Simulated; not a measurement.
Cs2NaBiF6, pressure series

The parent structure is Cs$_{2}$NaBiF$_{6}$ (space group Fm-3m, No. 225; a = 9.352 Å).

Cell and atoms are relaxed at each pressure.

The values are results of PBE (plane waves to 420 eV, PAW, no SOC), not measurements.

```
variant           smallest direct gap     density  band gap  width of the top valence band
----------------  -------------------  ----------  --------  -----------------------------
base                          5.16 eV  4.97 g/cm³   5.03 eV                        0.59 eV
pressure −2 GPa               5.01 eV  4.54 g/cm³   4.93 eV                        0.51 eV
pressure −1 GPa               5.10 eV  4.78 g/cm³   5.00 eV                        0.55 eV
pressure 0.3 GPa              5.18 eV  5.02 g/cm³   5.04 eV                        0.60 eV
pressure 0.7 GPa              5.20 eV  5.08 g/cm³   5.05 eV                        0.61 eV
pressure 1.5 GPa              5.23 eV  5.20 g/cm³   5.06 eV                        0.63 eV
pressure 3 GPa                5.29 eV  5.39 g/cm³   5.06 eV                        0.67 eV
pressure 5 GPa                5.35 eV  5.61 g/cm³   5.05 eV                        0.71 eV
pressure 7.5 GPa              5.41 eV  5.85 g/cm³   5.04 eV                        0.75 eV
pressure 10 GPa               5.46 eV  6.06 g/cm³   5.02 eV                        0.78 eV
```

Spin-orbit coupling, missing from the scalar runs, can matter with Bi. Load acts through the strain it causes; cell and atoms are relaxed under it. Whether these cells are dynamically stable was not tested. Competing high-pressure phases were not computed.

The program is an electronic-structure code.
